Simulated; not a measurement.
Cell of ZnO-ML on ZnO-ML on ZnO-ML (facing O atop O, which symmetry holds and which is mostly a maximum against sliding; ZnO-ML a predicted or substrate-bound sheet, here free), with its geometry taken from a PBE+D3(BJ) run:

```
CELL_PARAMETERS angstrom
      3.27111     0.00000     0.00000
     -1.63556     2.83287     0.00000
      0.00000     0.00000    24.70000
ATOMIC_POSITIONS crystal
  Zn 0.33333 0.66667 0.36284
  O  0.66667 0.33333 0.36158
  Zn 0.00000 0.00000 0.49999
  O  0.66667 0.33333 0.49999
  Zn 0.33333 0.66667 0.63717
  O  0.66667 0.33333 0.63843
```

All values below come from PBE+D3(BJ) with spin-orbit coupling (plane waves to 420 eV, PAW).  Its k-point mesh 12×12×1, Fermi–Dirac width 0.01 eV. A dipole correction is on.

Question: Give the plane-averaged electrostatic potential energy of an electron along the normal (the smooth PAW potential), about its mean over the cell, from 5 Å under the lowest atom to 5 Å over the highest.

Answer: (z (Å), V (eV)): (3.979, 2.74); (4.117, 2.74); (4.391, 2.74); (4.528, 2.74); (4.666, 2.74); (4.940, 2.74); (5.077, 2.74); (5.352, 2.74); (5.489, 2.74); (5.626, 2.74); (5.901, 2.73); (6.038, 2.73); (6.175, 2.73); (6.449, 2.72); (6.587, 2.71); (6.861, 2.67); (6.998, 2.63); (7.136, 2.58); (7.410, 2.37); (7.547, 2.19); (7.684, 1.90); (7.959, 0.82); (8.096, -0.44); (8.371, -5.86); (8.508, -9.40); (8.645, -12.50); (8.919, -15.80); (9.057, -15.34); (9.194, -13.52); (9.468, -7.37); (9.606, -4.04); (9.743, -1.60); (10.017, 0.97); (10.154, 1.45); (10.429, 1.97); (10.566, 2.07); (10.703, 2.08); (10.978, 1.84); (11.115, 1.55); (11.252, 1.11); (11.527, -1.12); (11.664, -3.43); (11.938, -10.20); (12.076, -13.15); (12.213, -15.21); (12.487, -15.21); (12.624, -13.15); (12.762, -10.19); (13.036, -3.42); (13.173, -1.11); (13.448, 1.11); (13.585, 1.55); (13.722, 1.84); (13.997, 2.08); (14.134, 2.07); (14.271, 1.98); (14.546, 1.45); (14.683, 0.98); (14.957, -1.60); (15.094, -4.03); (15.232, -7.36); (15.506, -13.51); (15.643, -15.34); (15.781, -15.80); (16.055, -12.50); (16.192, -9.40); (16.329, -5.86); (16.604, -0.44); (16.741, 0.82); (17.016, 1.90); (17.153, 2.19); (17.290, 2.37); (17.564, 2.58); (17.702, 2.63); (17.839, 2.67); (18.113, 2.71); (18.251, 2.72); (18.525, 2.73); (18.662, 2.73); (18.799, 2.73); (19.074, 2.74); (19.211, 2.74); (19.348, 2.74); (19.623, 2.74); (19.760, 2.74); (20.034, 2.74); (20.172, 2.74); (20.309, 2.74); (20.583, 2.74); (20.721, 2.74)
